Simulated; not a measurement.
Start of a relaxation of silicon (1 1 1) on zinc-blende CuI (1 1 1) (film strained to the substrate, faces as cut), prepared with a machine-learned potential:

```
CELL_PARAMETERS angstrom
      7.44645     0.00000     0.00234
      3.72322     6.44881     0.01116
      0.00838    -2.82502    27.13200
ATOMIC_POSITIONS crystal
  Cu 0.75305 0.59243 0.03953
  Cu 0.44711 0.24603 0.03863
  Cu 0.10468 0.89804 0.03994
  Cu 0.07421 0.29849 0.16994
  Cu 0.73853 0.96882 0.17550
  Cu 0.40512 0.63598 0.17805
  Cu 0.38174 0.01807 0.30117
  Cu 0.04372 0.68902 0.30075
  Cu 0.71172 0.35216 0.30088
  Cu 0.68949 0.73375 0.43075
  Cu 0.34843 0.40565 0.42965
  Cu 0.02060 0.07461 0.43014
  I  0.09524 0.26002 0.07263
  I  0.75983 0.92929 0.07829
  I  0.42651 0.59581 0.08070
  I  0.39629 0.98547 0.20427
  I  0.06442 0.64386 0.20397
  I  0.73817 0.31274 0.20406
  I  0.70703 0.69742 0.33247
  I  0.36965 0.36777 0.33166
  I  0.03988 0.03460 0.33203
  I  0.01313 0.41765 0.46413
  I  0.68061 0.08210 0.45398
  I  0.34718 0.74827 0.45597
  Si 0.19721 0.56334 0.60010
  Si 0.69775 0.56548 0.60049
  Si 0.19709 0.06133 0.59943
  Si 0.69467 0.06732 0.60196
  Si 0.53934 0.88527 0.56911
  Si 0.03203 0.88373 0.56896
  Si 0.53867 0.38517 0.56921
  Si 0.03814 0.38202 0.56660
  Si 0.83939 0.28164 0.72067
  Si 0.33849 0.27932 0.72039
  Si 0.83930 0.77956 0.72011
  Si 0.33730 0.78052 0.72035
  Si 0.17935 0.59801 0.68744
  Si 0.67848 0.60026 0.68772
  Si 0.17874 0.09942 0.68708
  Si 0.67935 0.10085 0.68869
  Si 0.48167 0.99388 0.84045
  Si 0.97562 0.99997 0.84057
  Si 0.47937 0.49810 0.84057
  Si 0.98191 0.49974 0.84049
  Si 0.82034 0.31963 0.80830
  Si 0.32188 0.31505 0.80806
  Si 0.82053 0.81683 0.80741
  Si 0.31736 0.81795 0.80810
  Si 0.12259 0.73382 0.96190
  Si 0.63880 0.69414 0.96187
  Si 0.12276 0.21123 0.95204
  Si 0.59894 0.21848 0.96178
  Si 0.46999 0.01370 0.92791
  Si 0.94067 0.04591 0.92796
  Si 0.46040 0.53472 0.92792
  Si 0.97299 0.54264 0.92780
```

All values below come from PBE (plane waves to 420 eV, PAW). Scalar-relativistic, without spin–orbit coupling; the runs are not spin-polarised. Its k-point mesh 4×4×1, Fermi–Dirac width 0.05 eV.

Held fixed: cell quantities a, b, gamma; free forces relaxed under 0.04 eV/Å.

Task: What does it relax into, and how much energy is released?

Result: The energy falls by 1.564 eV, and the end has space group P1.

```
CELL_PARAMETERS angstrom
      7.44645     0.00003    -0.00205
      3.72322     6.44851     0.06355
     -0.00785    -2.59623    27.79094
ATOMIC_POSITIONS crystal
  Cu 0.52591 0.83251 0.03156
  Cu 0.53267 0.22370 0.03117
  Cu 0.13346 0.72917 0.03487
  Cu 0.07420 0.30325 0.21283
  Cu 0.74579 0.95981 0.17951
  Cu 0.41143 0.62539 0.17959
  Cu 0.39518 0.99975 0.31029
  Cu 0.05613 0.67566 0.31009
  Cu 0.72475 0.33698 0.31110
  Cu 0.70215 0.72031 0.43842
  Cu 0.36382 0.38416 0.43511
  Cu 0.03998 0.04385 0.43837
  I  0.15806 0.21371 0.03399
  I  0.77842 0.91735 0.08701
  I  0.45774 0.57779 0.08727
  I  0.41505 0.96314 0.21543
  I  0.07338 0.64561 0.21540
  I  0.73274 0.30464 0.21637
  I  0.72313 0.67939 0.34296
  I  0.38138 0.34974 0.34112
  I  0.05447 0.01787 0.34298
  I  0.02966 0.39394 0.47570
  I  0.69161 0.06809 0.46505
  I  0.36955 0.71963 0.46718
  Si 0.17343 0.60244 0.59895
  Si 0.67789 0.59862 0.60018
  Si 0.18631 0.06754 0.59838
  Si 0.69680 0.06671 0.60216
  Si 0.52179 0.91310 0.56706
  Si 0.01662 0.90879 0.56189
  Si 0.52327 0.40392 0.58461
  Si 0.02426 0.40415 0.57619
  Si 0.83269 0.29333 0.71677
  Si 0.32644 0.29474 0.71567
  Si 0.83124 0.79412 0.71709
  Si 0.32813 0.79421 0.71480
  Si 0.16746 0.61540 0.68431
  Si 0.67024 0.61585 0.68605
  Si 0.16796 0.11612 0.68350
  Si 0.66775 0.11837 0.68707
  Si 0.47542 0.00088 0.83023
  Si 0.97695 0.00179 0.83377
  Si 0.47674 0.50095 0.83149
  Si 0.97593 0.50232 0.83441
  Si 0.81783 0.32307 0.80174
  Si 0.31178 0.32585 0.80057
  Si 0.81800 0.82213 0.80169
  Si 0.31296 0.82308 0.79991
  Si 0.13074 0.70739 0.95422
  Si 0.61402 0.71334 0.95312
  Si 0.13028 0.20343 0.94020
  Si 0.61500 0.21557 0.95263
  Si 0.47828 0.02173 0.91412
  Si 0.95472 0.02477 0.91903
  Si 0.46221 0.53089 0.91575
  Si 0.95365 0.54704 0.91956
```
